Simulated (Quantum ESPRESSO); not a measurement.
Troubleshooting Quantum ESPRESSO: a failed run on a sheet of CdI2 (3 atoms in the cell). The aim is a self-consistent single point with DFT, PBE, plane waves, GBRV 1.5 ultrasoft (PBE) pseudopotentials.

Cell that was meant: a = 4.1582 Å, b = 4.1582 Å, c = 17.4474 Å, α = 90.00°, β = 90.00°, γ = 120.00°.

Part of the input:

```fortran
    ecutrho = 200
    occupations = 'smearing'
    smearing = 'marzari-vanderbilt'
    deguass = 0.019992
/
&ELECTRONS
    conv_thr = 1.0d-9
```

Log, with long lists cut:

```
     This program is part of the open-source Quantum ESPRESSO suite
     for quantum simulation of materials; please cite

 %%%%%%%%%%%%%%%%%%%%%%%%%%%%%%%%%%%%%%%%%%%%%%%%%%%%%%%%%%%%%%%%%%%%%%%%%%%%%%
     Error in routine  read_namelists (1):
      bad line in namelist &system: "    deguass = 0.019992" (error could be in the previous line)
 %%%%%%%%%%%%%%%%%%%%%%%%%%%%%%%%%%%%%%%%%%%%%%%%%%%%%%%%%%%%%%%%%%%%%%%%%%%%%%

     stopping ...
```

Problem. Read the log: what does the program object to, and what is the fix?

Solution. The fault is a keyword that the program does not know. The program does not know a key of this name. To fix it, use the program's own name for the key. The program stopped before any SCF iteration.

The sound input it was made from differs as follows (other fixes are possible):
```diff
-    deguass = 0.019992
+    degauss = 0.019992
```

With that input, the run converged in 11 iterations: free energy E − TS -3349.0219 eV; top of the valence band (on the code's own zero) -1.92 eV; gap on the k-point mesh 2.43 eV; pressure averaged over the cell with its vacuum 1.14 GPa; largest force (vector length) 0.389 eV/Å (DFT, PBE, plane waves, GBRV 1.5 ultrasoft (PBE) pseudopotentials).

On the sound input: the starting cell was generated: these elements placed on a structure prototype, without a prior relaxation; it need not be a known phase or ordering of this composition. Its lattice was rescaled in the plane by a random factor within 2.5 % of one. Spin-orbit coupling is off.
